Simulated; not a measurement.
Model: C(111) 1x1 surface, 12 top atoms, 3 bilayers, bottom bilayer H-capped and fixed, every top atom capped by H; cell 7.5 x 8.7 Å; about 5 Å thick over the host's atoms, 36 atoms held. Computed with PBE-D3(BJ) (plane waves to 420 eV, PAW). Sampling: 2x1x1 k points. The slab states are spin-polarised. Slab thickness, cell and mesh are as stated and are not converged limits. All energies are electronic energies at 0 K, without vibrations. Each state was relaxed from one prepared geometry.

End state of this step: SiH3 abstracts H from the surface. Atoms near the product:

```csv
atom,x (Å),y (Å),z (Å)
C(1),1.254,2.175,6.716
H(15),1.250,2.170,7.823
C(16),-0.002,4.350,6.717
C(17),1.259,6.534,6.717
C(18),1.261,5.078,6.237
H(30),-0.005,4.349,7.823
H(31),1.259,6.537,7.824
C(33),3.776,2.175,6.716
C(35),2.515,2.907,6.239
H(46),2.516,0.000,7.819
H(47),3.781,2.169,7.821
C(48),2.515,4.354,6.611
C(49),3.771,6.534,6.717
C(50),3.769,5.078,6.237
H(62),2.435,4.380,9.134
H(63),3.771,6.537,7.824
C(80),5.032,4.350,6.717
H(94),5.035,4.349,7.824
Si(a0),2.599,3.731,10.474
H(a1),2.916,2.284,10.277
H(a2),1.338,3.849,11.268
H(a3),3.719,4.377,11.223
```

Q: What energy does it take to move SiH4 into the gas, one a cell, with the surface relaxed behind it, and what are its closest contacts before it leaves?

A: 0.20 eV. Its closest contacts to the rest of the cell: H(62)...C(48) 2.52 Å, H(a1)...H(47) 2.61 Å, H(62)...H(30) 2.77 Å.
